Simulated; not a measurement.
SnTe, alloy series

The reference is SnTe in the rock salt structure (space group Fm-3m, No. 225).

```yaml
crystal:
  lattice:
    - [0.00000, 3.18483, 3.18483]
    - [3.18483, 0.00000, 3.18483]
    - [3.18483, 3.18483, 0.00000]
  atoms:
    - { symbol: Te, position: [0.00000, 0.00000, 0.00000] }
    - { symbol: Sn, position: [0.50000, 0.50000, 0.50000] }
```

The other end (x = 1) is CdTe in the rock salt structure (space group Fm-3m, No. 225; a model cell): 28.13 Å³/atom, gap zero; this end may not be an ambient phase.

Cd replaces a fraction x of Sn; each row is one arrangement (x, atoms in the cell, starting space group or random), fully relaxed.

Level of theory: Kohn–Sham DFT with the r2SCAN functional, run with PAW and 500 eV plane waves, without spin-orbit coupling.

```json
[
 {"Cd fraction x": "0", "volume per atom (Å³/atom)": "32.304"},
 {"Cd fraction x": "0.25 (Pmmm, 8 atoms)", "volume per atom (Å³/atom)": "31.206"},
 {"Cd fraction x": "0.25 (R-3m, 8 atoms)", "volume per atom (Å³/atom)": "31.249"},
 {"Cd fraction x": "0.25 (Cmmm, 8 atoms)", "volume per atom (Å³/atom)": "31.196"},
 {"Cd fraction x": "0.5 (R-3m, 4 atoms)", "volume per atom (Å³/atom)": "30.170"},
 {"Cd fraction x": "0.5 (P4/mmm, 4 atoms)", "volume per atom (Å³/atom)": "30.035"},
 {"Cd fraction x": "0.75 (Pmmm, 8 atoms)", "volume per atom (Å³/atom)": "?"},
 {"Cd fraction x": "1", "volume per atom (Å³/atom)": "28.133"}
]
```

Question: Fit V(x) = (1 − x) V(0) + x V(1) − b x(1 − x) with the ends held (b = 0 is Vegard's rule) to the rows shown and predict the withheld row.

Answer: Least squares on the printed values gives b = 0.36 Å³/atom, against 29.176 Å³/atom from the straight line alone (largest residual 0.094 Å³/atom); this predicts 29.108 Å³/atom, and the run gives 28.954 Å³/atom, 0.154 lower.

Each cell is one ordered arrangement of few atoms, which overstates ordering effects compared with a random alloy. With Te present, leaving out spin-orbit coupling can change the band edges. Whether these cells are dynamically stable was not tested. All final runs are without spin polarisation. This is not the structure that CdTe has at room temperature and ambient pressure. The zero or small gap of SnTe, CdSn3Te4 and CdSnTe2 can change with the level of theory.
